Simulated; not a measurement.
Cu on the 1x1 (111) surface of fcc Cu, one in a 1x1 cell, energies for each (5.7 Å²). Energies are against an atom of fcc Cu, without zero-point or thermal terms; each row is named by its start.

Computed with PBE (plane waves to 420 eV, PAW).

Set-up: 5 atoms, 6.2 Å thick at the start under the adsorbate (thin: gaps and levels are the slab's own); mesh 12x12x1; 0.1 eV smearing; dipole correction on; 2 atoms held, the rest relaxed; each run with such symmetry as its start has; no spin, no spin-orbit, no U, no dispersion correction.

A negative adsorption energy means that the adsorbate is more stable on the surface than in its reference. Starts that drift may end in the same place. Heights count from the host atoms within 0.3 Å of the top one.

```
starting site                           E_ads (eV)  height (Å)  nearest host atom (Å)  bonded to  Δ work function (eV)  lateral drift (Å)
--------------------------------------  ----------  ----------  ---------------------  ---------  --------------------  -----------------
top Cu                                         [?]        2.43                Cu 2.43         Cu                  0.08                0.0
hollow Cu-Cu-Cu over Cu at depth 2.1 Å        0.05        2.08                Cu 2.56       3 Cu                  0.00                0.0
hollow Cu-Cu-Cu over Cu at depth 4.1 Å        0.03        2.08                Cu 2.55       3 Cu                  0.00                0.0
bridge Cu-Cu (span 2.6 Å)                     0.03        2.08                Cu 2.55       3 Cu                  0.00                0.7
```

Complete the blanks.


- top Cu, E_ads (eV): 0.33
